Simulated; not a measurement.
# Al on a Co site (middle of the slab) in a 3x3 cell of the 1x1 (0001) surface of hcp Co, ferromagnetic

Level of theory: PBE (plane waves to 420 eV, PAW).

Model: 36-atom slab, 6.0 Å thick at the start (thin: gaps and levels are the slab's own), 5x5x1 mesh, Fermi-Dirac 0.1 eV, dipole correction, 9 atoms held, the rest relaxed; held to the start's symmetry, so lower structures may exist; spin-polarised, no spin-orbit, no U.

| Quantity | Value |
|---|---|
| formation energy against fcc Al, hcp Co, ferromagnetic | -15.0 kcal/mol |
| work function of the top face | 4.97 eV |
| change of the work function | 0.000 eV |
| change of the step from the bottom to the top vacuum level, against the clean slab | -0.028 eV |
| energy released by relaxation | 0.087 eV |
| magnetic moment of the cell | 57.54 μB |
| largest move of any atom from the clean slab's sites (the Al atom's own) | 0.07 Å |
